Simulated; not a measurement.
**4H silicon carbide (0 0 1) on 3C silicon carbide (1 1 1) (film strained to the substrate, started from cuts of the bulks and a machine-learned relaxation; metallic at this level, with no gap by band count; slabs C6Si6 and Si8C8, which can lie off the formulas)**

A periodic stack without vacuum, 4H silicon carbide (0 0 1) on 3C silicon carbide (1 1 1) (film strained to the substrate, started from cuts of the bulks and a machine-learned relaxation; metallic at this level, with no gap by band count; slabs C6Si6 and Si8C8, which can lie off the formulas): substrate slab C6Si6, film Si8C8, surface cells [[0, -1], [1, -1]] and [[0, 1], [-1, 0]], film strained by +0.1 and +0.1 %, outermost planes Si/C and Si/C as cut, which need not be the usual terminations and can put a slab off its formula.

The start was prepared with a machine-learned potential, and the result is one local minimum, with the in-plane cell held and forces under 0.04 eV/Å; the film can end far from its bulk form. Here the film's Si–C polarity runs opposite to the substrate's: at one interface a Si atom is bonded to only two C atoms, one below and one above, and at the other there is a C–C contact. This is a hypothetical junction, not the fully bonded one of epitaxial growth with the polarity kept, and its metallic character shouldn't be carried over to that.

Methods: PBE (plane waves to 420 eV, PAW); HSE06 (plane waves to 420 eV, PAW). Geometries and values that name no level are of the first. Spin–orbit coupling is left out; PBE gaps are too small against experiment. Its k-point mesh 9×9×1, Fermi–Dirac width 0.05 eV. HSE06 ran on meshes of its own (7×7×7, 6×6×2); its edges and gaps are taken over the mesh and over extra points off it, mostly where PBE has its edges.

| Quantity | Value |
|---|---|
| interface area | 8.3 Å² |
| period | 35.59 Å |
| heights between the nearest atoms of the two slabs at the two interfaces | 1.91 and 0.79 Å |
| C–Si contacts across the interfaces within 1.22 times the sum of covalent radii | 3, mean 1.84 Å |
| C–C contacts across the interfaces within 1.22 times the sum of covalent radii | 1, mean 1.76 Å |
| PBE gap of the stack on the mesh, by band count | none or nearly none, so that the stack is metallic at this level |
| two interfaces | unlike, so that offsets are their mean |
| Fermi level over the substrate's valence edge (PBE) | +1.12 eV |
| valence offset, film less substrate (PBE) | 0.00 eV |
| conduction offset (PBE) | +0.86 eV |
| valence offset, film less substrate (HSE06 edges on the PBE line-up) | +0.01 eV |
| conduction offset (HSE06 edges on the PBE line-up) | +0.91 eV |
| spin-polarised check at this geometry | falls back to no moment |
| levels of the stack inside the substrate's PBE gap at the listed points (of the film's bands or of the interfaces) | 3 |

```xyz
28
Lattice="3.0965 0.0006 0.0617 1.5486 2.6822 -0.0113 2.3766 0.5605 35.6393" Properties=species:S:1:pos:R:3 pbc="T T T"
C      2.4718    -0.2155     1.1620
C      1.2084     0.4511     3.5765
C      2.6996     1.3939     6.1230
C      4.1964     2.3285     8.6674
C      1.0481     0.5803    11.1609
C      2.5450     1.5148    13.6902
Si     2.8320     1.3185     0.3539
Si     2.7718    -0.4549     2.9913
Si     1.1642     0.4894     5.4735
Si     2.6609     1.4241     8.0176
Si     4.1577     2.3587    10.5622
Si     1.0091     0.6107    13.0585
Si     4.0023     2.4800    18.1468
Si     3.8983     2.5610    23.2117
Si     3.9500     0.7327    20.7091
Si     2.5057     1.5454    15.6028
C      3.9631     2.5105    20.0473
C      3.8593     2.5914    25.1081
C      3.9108     0.7631    22.6122
C      2.4663     1.5760    17.5188
Si     3.7947     2.6420    28.2732
Si     3.6872     2.7326    33.3351
Si     5.2915     3.5761    30.8220
Si     5.3945     1.7079    25.7879
C      3.7559     2.6716    30.1698
C      3.7132     2.3377    35.1638
C      5.2487     3.6138    32.7260
C      5.3555     1.7384    27.6902
```
